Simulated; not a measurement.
The complex Si on the C site + C on the Si site in 4H silicon carbide (the C(k) site; Si(h) 1.90 Å away) and its isolated parts, with the Fermi level 1.10 eV above the valence-band maximum, each in its stable bound charge state.

Method: PBE, PAW (plane waves to 420 eV). Details: 96-site cell; 2×2×2 shifted k-points; host gap 2.23 eV; charged states image-corrected; energies good to tenths of an eV; flagged in the runs: for some of the defects a host whose relaxation on this sampling wasn't shown to rest.

```csv
defect,charge,"E_f, elements as references (eV)"
Si on the C site [the C(h) site],0,3.95
C on the Si site [the Si(h) site],0,3.63
Si on the C site + C on the Si site [started at the C(k) site; Si(h) 1.90 Å away],0,5.42
```

Binding energy, the parts less the complex: 3.95 + 3.63 − (5.42) = 2.16 eV, bound.
